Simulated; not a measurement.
```
CELL_PARAMETERS angstrom
     -5.67646     5.67672     5.67671
      5.67675    -5.67651     5.67679
      5.67625     5.67630    -5.67650
ATOMIC_POSITIONS crystal
  Ge 0.99410 0.24960 0.74749
  Ge 0.00640 0.50454 0.50088
  Ge 0.00195 0.74624 0.24958
  Ge 0.25145 0.99620 0.74950
  Ge 0.99280 0.99698 0.99947
  Si 0.25221 0.25102 0.50191
  Ge 0.24737 0.50272 0.25327
  Si 0.50067 0.75375 0.75358
  Ge 0.24981 0.75039 0.99546
  Si 0.50476 0.00595 0.50544
  Ge 0.49996 0.25031 0.25230
  Si 0.74737 0.49418 0.74857
  Ge 0.49884 0.49848 0.99713
  Ge 0.74774 0.74965 0.50132
  Ge 0.75062 0.00061 0.24539
  Ge 0.75366 0.24916 0.99823
  Ge 0.24795 0.49963 0.99960
  Si 0.25590 0.75047 0.74979
  Ge 0.25531 0.00388 0.50041
  Ge 0.50186 0.24906 0.00052
  Ge 0.24725 0.24956 0.25363
  Ge 0.50058 0.50150 0.74566
  Ge 0.49954 0.75727 0.50699
  Si 0.74416 0.99650 0.99462
  Ge 0.50081 0.99978 0.25436
  Si 0.74601 0.25031 0.74698
  Ge 0.75265 0.50024 0.50551
  Ge 0.99404 0.74283 0.99365
  Ge 0.75056 0.74951 0.24960
  Ge 0.99995 0.00026 0.75100
  Ge 0.00474 0.25084 0.49900
  Si 0.99898 0.49858 0.24918
```

The mixing enthalpy is taken against the end members in the diamond type, relaxed in the same cell and mesh.

The numbers are results of PBE (plane waves to 420 eV, PAW), not measurements. No spin–orbit coupling; PBE gaps are too small against experiment. Its k-point mesh 3×3×3, Fermi–Dirac width 0.01 eV.

Give the composition and order of this alloy cell, and its volume, bond lengths, mixing enthalpy and gap.

A 32-atom cell of (Si,Ge) started in the diamond structure, site fractions Si 0.250, Ge 0.750, short-range order 0.00 among the nearest mixed sites (0 is random, a negative value favours unlike neighbours), space group P1 at the end.
The volume per atom is 22.87 Å³, the Ge–Ge bonds is 2.483 Å on average, from 2.466 to 2.497 (36) and the Ge–Si bonds is 2.434 Å on average, from 2.415 to 2.455 (24). The Si–Si bonds comes out as 2.385 Å on average, from 2.383 to 2.388 (4) and the mixing enthalpy per site of the mixed sublattice is 13 meV. The departure of the mean lattice parameter from Vegard's line comes out as -0.2 % and the PBE gap over the mesh and listed points off it comes out as 0.25 eV.
